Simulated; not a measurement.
Effect of uniaxial strain ε_zz = −3.00 % on Ge

Take Ge in the diamond structure (space group Fd-3m, No. 227; a = 5.762 Å) as the base. Axes: x, y, z lie along the cube axes.

Now apply this change: uniaxial strain ε_zz = −3.00 %, all other strain components held at zero; the atoms relax in the strained cell.

Method: PBE (PAW, scalar-relativistic without spin-orbit coupling). Settings: 14×14×14 k-points, 0.05 eV Fermi–Dirac smearing.

The space group becomes I4_1/amd (No. 141) (base: Fd-3m (No. 227)) and the energy goes up by 7.1 meV/atom. The pressure (mean of the normal stresses, compression positive) goes from zero to 1.9 GPa and the band gap is still zero. The stress (xx, yy, zz, yz, xz, xy; compression positive) comes out as (1.3, 1.3, 3.2, 0.0, 0.0, 0.0) GPa (rough).

Final structure:

```
CELL_PARAMETERS angstrom
      0.00000     2.88084     2.79441
      2.88084     0.00000     2.79441
      2.88084     2.88084     0.00000
ATOMIC_POSITIONS crystal
  Ge 0.00000 0.00000 0.00000
  Ge 0.25000 0.25000 0.25000
```

Without a gap, meshes like the base's 14×14×14 leave anisotropic stresses uncertain by several tenths of a GPa, and small strain energies with them. No phonon test of stability was made. Gaps under 0.05 eV, about the width of the smearing, are given as zero. A zero or small gap of Ge can be the functional's error rather than a property of the material.
